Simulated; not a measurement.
BAs (I-4m2), PBE with spin-orbit coupling, rigid bands: Condition of this run: uniaxial stress along [001] of 3.2 GPa (compression positive) (the target of the relaxation). band gap 0.90 eV, N_c = 1.16e19 cm⁻³ and N_v = 3.95e18 cm⁻³ at 300 K, conductivity masses along z (a = (0.00, 2.39, 2.35) Å; b = (2.39, 0.00, 2.35) Å; c = (2.39, 2.39, 0.00) Å) of 1.09 mₑ (electrons) and 0.354 mₑ (holes). Take k_BT = 0.02585 eV.

### Question
Find the intrinsic carrier density and the intrinsic Fermi level.

### Answer
n_i = √(N_c N_v) exp(−E_g/2k_BT) = 6.77e18 × exp(−17.41) = 1.9e11 cm⁻³. The level lies (k_BT/2) ln(N_v/N_c) = -14 meV from mid-gap (positive towards the conduction band). Each 0.1 eV added to the gap lowers n_i by a factor of 6.9.

### Question
What built-in voltage has an abrupt junction with N_A = 1e16 and N_D = 1e17 cm⁻³, all dopants ionised?

### Answer
V_bi = E_g/e − (k_BT/e) ln(N_c N_v/(N_A N_D)) = 0.90 − 0.02585 × 10.73 = 0.62 V. It follows the computed gap one for one.

### Question
What thermal injection velocity √(2k_BT/πm) limits a ballistic channel along the direction named?

### Answer
5.15e6 cm/s for electrons and 9.04e6 cm/s for holes, a ratio of √(m_h/m_e) = 0.570, for dilute carriers.

Rigid, parabolic bands with the computed gap; masses take one relaxation time for all states. Geometry: cell and atoms relaxed with PBEsol.
